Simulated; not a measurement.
**MgSe: stress against strain**

MgSe (rock salt, Fm-3m, 20.485 Å³/atom and stress up to 0.01 GPa in the relaxed cell) under an equal strain ε in the (111) plane with the normal axis free, as in a coherent film. r2SCAN in a plane-wave DFT program (PAW, default set), 500 eV, 10×10×10 Γ-centred mesh, Fermi-Dirac smearing 0.05 eV; ions are relaxed, or left where forces stay under 0.02 eV/Å, within the symmetry of each cell. Stress is positive for a compressed cell.

Here s stands for strain and y for stress xx.

```
strain (%)  stress xx (GPa)
----------  ---------------
-1.25                  1.92
-0.83                  1.25
-0.42                  0.62
0.00                  -0.01
0.42                  -0.61
0.83                  -1.19
1.25                  -1.76
2.50                      ?
```

Q: Fit y against s with a straight line, and predict the withheld value at s = 2.50.

A: Means: s 0, y 0.031. About the means, the sum of products is -7.1418 and the sum of squares of s is 4.8556; the slope is their ratio. Least squares gives y = 0.031 - 1.4708·s. Residuals (row less fit): 0.050, -0.002, -0.029, -0.041, -0.023, 0.000, 0.048; standard error 0.040 (degrees of freedom: 5). The slope gives the biaxial elastic modulus of this plane = 147 ± 2 GPa (± standard error of the fit, which holds the terms cut off). At the withheld row, y = 0.031 - 1.4708 × 2.50 = -3.646 GPa. The calculation gives -3.36 GPa, 0.286 GPa above the prediction (5.4 % of the range of y with the withheld row included). The row lies outside the fitted rows, so this is an extrapolation. From the scatter of the fitted rows alone, a prediction at this place has a standard error of 0.062 GPa, so the miss is 4.6 times that.

A polynomial of degree 2 through the 12 other runs of the series gives -3.35 there, so most of the miss is curvature that the fit leaves out. Rows are the converged runs of the series near zero and its far end; series whose fitted rows scatter by over a few per cent of the range, as at a crossing or softening among them, aren't shown in this form, nor equations of state whose B0' disagrees with the runs' pressures. Most that stay on the fit to the last digits aren't either.
